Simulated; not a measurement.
Strongest site found for several adsorbates on rock-salt TiN (111) (Ti on top).

Host crystal: rock-salt TiN, a metal or without a clear band gap (PBE).

The numbers are results of PBE (plane waves to 420 eV, PAW), not measurements.

Counted are starts at which the adsorbate stayed whole and on top. Thin slabs; no dispersion, zero-point or thermal terms; negative values mean binding. Si, Sc and Al are referred to an atom of the bulk solid, not to a free atom.

```tsv
adsorbate, area an adsorbate	reference	bonded to	E_ads (eV)	shortest bond to the host (Å)
Si, 8 Å²	an atom of silicon	3 Ti	-0.48	2.78
S, 31 Å²	⅛ S8(g)	3 Ti	-3.67	2.43
Si, 31 Å²	an atom of silicon	3 Ti	___	2.53
H, 8 Å²	½ H2(g)	3 Ti	___	1.99
NH2, 31 Å²	NH3(g) − ½ H2(g)	3 Ti	-1.61	2.17
Sc, 16 Å²	an atom of hcp Sc	2 Ti (next Ti at 3.37 Å)	0.00	___
N, 16 Å²	½ N2(g)	3 Ti	-2.26	1.92
NH3, 31 Å²	NH3(g)	3 Ti	-0.93	2.51
Al, 16 Å²	an atom of fcc Al	2 Ti	___	2.67
```

Question: Fill in the missing entries.

Answer: 
- Si, 31 Å², E_ads (eV): -0.67
- H, 8 Å², E_ads (eV): -1.29
- Sc, 16 Å², shortest bond to the host (Å): 2.82
- Al, 16 Å², E_ads (eV): -0.58
